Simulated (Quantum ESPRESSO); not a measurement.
Output of a Quantum ESPRESSO run (abridged):

```
     Message from routine setup:
     using ibrav=0 with symmetry is DISCOURAGED, use correct ibrav instead
     G-vector sticks info
     --------------------
     sticks:   dense  smooth     PW     G-vecs:    dense   smooth      PW
     Sum        1273     641    193                73183    25861    4353

     bravais-lattice index     =            0
     lattice parameter (alat)  =       6.3170  a.u.
     unit-cell volume          =     541.5442 (a.u.)^3
     number of atoms/cell      =            8
     number of atomic types    =            3
     number of electrons       =        72.00
     number of Kohn-Sham states=           43
     kinetic-energy cutoff     =      50.0000  Ry
     charge density cutoff     =     400.0000  Ry
     scf convergence threshold =      1.0E-10
     mixing beta               =       0.7000
     number of iterations used =            8  plain     mixing
     Exchange-correlation= SLA  PW   PSX  PSC
                           (   1   4  10   8   0   0   0)

     crystal axes: (cart. coord. in units of alat)
               a(1) = (   1.000000   0.000000   0.000000 )
               a(2) = (   0.000000   1.000000   0.000000 )
               a(3) = (   0.000000   0.000000   2.148336 )

     reciprocal axes: (cart. coord. in units 2 pi/alat)
               b(1) = (  1.000000  0.000000  0.000000 )
               b(2) = (  0.000000  1.000000  0.000000 )
               b(3) = (  0.000000  0.000000  0.465476 )

     ./sc_pbesol_v1.uspp.F.UPF
     Pseudo is Ultrasoft + core correction, Zval = 11.0
     Using radial grid of  849 points,  6 beta functions with:
     Q(r) pseudized with  6 coefficients,  rinner =    1.200   1.200   1.200
                                                       1.200   1.200

     ./co_pbesol_v1.2.uspp.F.UPF
     Pseudo is Ultrasoft + core correction, Zval = 17.0
     Using radial grid of  863 points,  6 beta functions with:
     Q(r) pseudized with  8 coefficients,  rinner =    1.200   1.200   1.200
                                                       1.200   1.200

     ./c_pbesol_v1.2.uspp.F.UPF
     Pseudo is Ultrasoft + core correction, Zval =  4.0
     Using radial grid of  721 points,  4 beta functions with:
     Q(r) pseudized with  8 coefficients,  rinner =    1.100   1.100   1.100

     atomic species   valence    mass     pseudopotential
     Sc               11.00    44.95590     Sc( 1.00)
     Co               17.00    58.93320     Co( 1.00)
     C                 4.00    12.01100     C ( 1.00)

     16 Sym. Ops., with inversion, found ( 8 have fractional translation)

   Cartesian axes

     site n.     atom                  positions (alat units)
         1        Sc     tau(   1) = (   0.5000000   0.0000000   1.4057209  )
         2        Sc     tau(   2) = (   0.0000000   0.5000000   0.7426154  )
         3        Co     tau(   3) = (   0.5000000   0.5000000   0.0000000  )
         4        Co     tau(   4) = (   0.0000000   0.0000000   0.0000000  )
         5        C      tau(   5) = (   0.0000000   0.5000000   1.8263651  )
         6        C      tau(   6) = (   0.5000000   0.0000000   0.3219712  )
         7        C      tau(   7) = (   0.5000000   0.0000000   0.7448282  )
         8        C      tau(   8) = (   0.0000000   0.5000000   1.4035081  )

     number of k points=    45  Gaussian smearing, width (Ry)=  0.0100
                       cart. coord. in units 2pi/alat
        k(    1) = (   0.0000000   0.0000000   0.0000000), wk =   0.0078125
        k(    2) = (   0.0000000   0.0000000   0.1163691), wk =   0.0156250
        k(    3) = (   0.0000000   0.0000000  -0.2327382), wk =   0.0078125
   [... 42 lines left out ...]

     Dense  grid:    73183 G-vectors     FFT dimensions: (  48,  48,  90)

     Smooth grid:    25861 G-vectors     FFT dimensions: (  30,  30,  64)

     Initial potential from superposition of free atoms

     starting charge      69.9953, renormalised to      72.0000

     Self-consistent Calculation

     iteration #  1     ecut=    50.00 Ry     beta= 0.70
     Davidson diagonalization with overlap
     ethr =  1.00E-02,  avg # of iterations =  2.0

     total energy              =    -827.63045869 Ry
     estimated scf accuracy    <       6.26624000 Ry

     iteration #  2     ecut=    50.00 Ry     beta= 0.70
     Davidson diagonalization with overlap
     ethr =  8.70E-03,  avg # of iterations =  5.4

     total energy              =    -826.35504795 Ry
     estimated scf accuracy    <      28.73994764 Ry

     iteration #  3     ecut=    50.00 Ry     beta= 0.70
     Davidson diagonalization with overlap
     ethr =  8.70E-03,  avg # of iterations =  4.7

     total energy              =    -829.47120032 Ry
     estimated scf accuracy    <      21.16625520 Ry

   [... 12 blocks of this kind left out ...]

     iteration # 16     ecut=    50.00 Ry     beta= 0.70
     Davidson diagonalization with overlap
     ethr =  3.86E-13,  avg # of iterations =  3.3

     total energy              =    -831.16930033 Ry
     estimated scf accuracy    <          1.2E-10 Ry

     iteration # 17     ecut=    50.00 Ry     beta= 0.70
     Davidson diagonalization with overlap
     ethr =  1.72E-13,  avg # of iterations =  2.3

     End of self-consistent calculation

          k = 0.0000 0.0000 0.0000 (  3183 PWs)   bands (ev):

   -80.3702 -80.2955 -44.0063 -44.0063 -43.7323 -43.7323 -43.6822 -43.6137
   -34.2083 -34.1581 -13.1055 -12.9128 -12.9128 -12.8901 -12.8152 -12.8152
    -0.9760  -0.2541   4.1186   6.0015   8.4043   9.1800   9.1800   9.4534
    10.3799  10.3799  10.6762  12.4447  12.8911  13.8832  13.8832  13.9635
    14.1812  14.1812  14.2560  14.7642  14.7845  14.7845  15.1719  15.2846
    17.2714  17.2818  17.8873

          k = 0.0000 0.0000 0.1164 (  3207 PWs)   bands (ev):

   -80.3702 -80.2955 -44.0063 -44.0063 -43.7323 -43.7323 -43.6822 -43.6137
   -34.2082 -34.1582 -13.1037 -12.9129 -12.9129 -12.8921 -12.8151 -12.8151
    -0.9066  -0.3369   4.1878   5.7987   8.5409   9.1956   9.1956   9.6739
    10.3622  10.3622  10.6762  12.5066  12.9748  13.5284  13.7914  13.7914
    13.9063  13.9063  14.2508  14.3697  15.1720  15.4708  15.4708  15.6346
    17.2731  17.4411  17.8549

   [... 43 blocks of this kind left out ...]

     the Fermi energy is    14.4773 ev

!    total energy              =    -831.16930033 Ry
     estimated scf accuracy    <          1.4E-11 Ry
     smearing contrib. (-TS)   =      -0.00043724 Ry
     internal energy E=F+TS    =    -831.16886309 Ry

     The total energy is F=E-TS. E is the sum of the following terms:
     one-electron contribution =    -586.23234676 Ry
     hartree contribution      =     330.87408766 Ry
     xc contribution           =    -105.76374549 Ry
     ewald contribution        =    -470.04685850 Ry

     convergence has been achieved in  17 iterations

     Forces acting on atoms (cartesian axes, Ry/au):

     atom    1 type  1   force =     0.00000000    0.00000000   -0.00202973
     atom    2 type  1   force =     0.00000000    0.00000000    0.00202973
     atom    3 type  2   force =     0.00000000    0.00000000    0.00000000
     atom    4 type  2   force =     0.00000000    0.00000000    0.00000000
     atom    5 type  3   force =     0.00000000    0.00000000    0.01025629
     atom    6 type  3   force =     0.00000000    0.00000000   -0.01025629
     atom    7 type  3   force =     0.00000000    0.00000000    0.00684681
     atom    8 type  3   force =     0.00000000    0.00000000   -0.00684681

     Total force =     0.017674     Total SCF correction =     0.000014

          total   stress  (Ry/bohr**3)                   (kbar)     P=      -46.91
  -0.00029775   0.00000000   0.00000000          -43.80        0.00        0.00
   0.00000000  -0.00029775   0.00000000            0.00      -43.80        0.00
   0.00000000   0.00000000  -0.00036126            0.00        0.00      -53.14

   JOB DONE.
```

Reconstruct the input of this run.

Other spellings and defaults could give the same log, and not every line can be read from it. The input that was run (DFT, PBEsol, plane waves, GBRV 1.5 ultrasoft (PBESOL) pseudopotentials):

```fortran
&control
   calculation = 'scf'
   outdir = './work'
   pseudo_dir = './'
   tprnfor = .true.
   tstress = .true.
/
&system
   ibrav = 0
   nat = 8
   ntyp = 3
   ecutwfc = 50
   ecutrho = 400
   occupations = 'smearing'
   smearing = 'gauss'
   degauss = 0.0099958
/
&electrons
   conv_thr = 1e-10
   mixing_beta = 0.7
/
ATOMIC_SPECIES
Sc    44.9559  sc_pbesol_v1.uspp.F.UPF
Co    58.9332  co_pbesol_v1.2.uspp.F.UPF
C     12.0110  c_pbesol_v1.2.uspp.F.UPF
ATOMIC_POSITIONS bohr
Sc    3.1584976933    0.0000000000    8.8799323017
Sc    0.0000000000    3.1584976933    4.6910980678
Co    3.1584976933    3.1584976933    0.0000000000
Co    0.0000000000    0.0000000000    0.0000000000
C     0.0000000000    3.1584976933   11.5371400480
C     3.1584976933    0.0000000000    2.0338903215
C     3.1584976933    0.0000000000    4.7050762291
C     0.0000000000    3.1584976933    8.8659541404
K_POINTS automatic
8 8 4  0 0 0
CELL_PARAMETERS angstrom
   3.3428100000     0.0000000000     0.0000000000
   0.0000000000     3.3428100000     0.0000000000
   0.0000000000     0.0000000000     7.1814800000
```

The starting cell comes from a database of computed structures (which also holds hypothetical and non-ambient phases and stackings), without a prior relaxation at this level. Spin polarisation is off. With a pressure of about -5 GPa the cell is away from its equilibrium volume at this level.
